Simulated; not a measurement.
The parent structure is BAs in the zinc blende structure (space group F-43m, No. 216).

```
BAs
1.0
    0.00000     2.39195     2.39195
    2.39195     0.00000     2.39195
    2.39195     2.39195     0.00000
As B
1 1
Direct
  0.75000   0.75000   0.75000
  0.00000   0.00000   0.00000
```

The other end (x = 1) is BN in the zinc blende structure (space group F-43m, No. 216): 5.88 Å³/atom, gap 5.00 eV.

Level of theory: r2SCAN (plane waves to 500 eV, PAW, spin-orbit coupling left out).

Before the change:

Volume per atom: 13.69 Å³

Perturbation: N replaces 25.0 % of the As, ordered in a cell of 8 atoms (starting symmetry Cm) and fully relaxed.

Tabulated Pauling electronegativity and covalent radius: As 2.18, 1.19 Å; N 3.04, 0.71 Å.

Starting cell:

```yaml
crystal:
  lattice:
    - [0.00000, -2.27238, -2.27238]
    - [-2.27238, -2.27238, 4.54476]
    - [-4.54476, 2.27238, -2.27238]
  atoms:
    - { symbol: As, position: [0.31250, 0.62500, 0.43750] }
    - { symbol: As, position: [0.81250, 0.62500, 0.93750] }
    - { symbol: N, position: [0.06250, 0.12500, 0.68750] }
    - { symbol: As, position: [0.56250, 0.12500, 0.18750] }
    - { symbol: B, position: [0.00000, 0.00000, 0.00000] }
    - { symbol: B, position: [0.50000, 0.00000, 0.50000] }
    - { symbol: B, position: [0.75000, 0.50000, 0.25000] }
    - { symbol: B, position: [0.25000, 0.50000, 0.75000] }
```

What does the calculation give for the volume per atom after the change?

The volume per atom drops by 2.083 Å³ (13.69 Å³ → 11.60 Å³).

How does this affect the gap character?

The gap character (in this cell's own zone, which can be folded) comes out as indirect, Γ → Y₂.

Each cell is one ordered arrangement of few atoms, which overstates ordering effects compared with a random alloy. No phonon test of stability was made. k-point labels follow each cell's own Brillouin zone.

The program is an electronic-structure code.
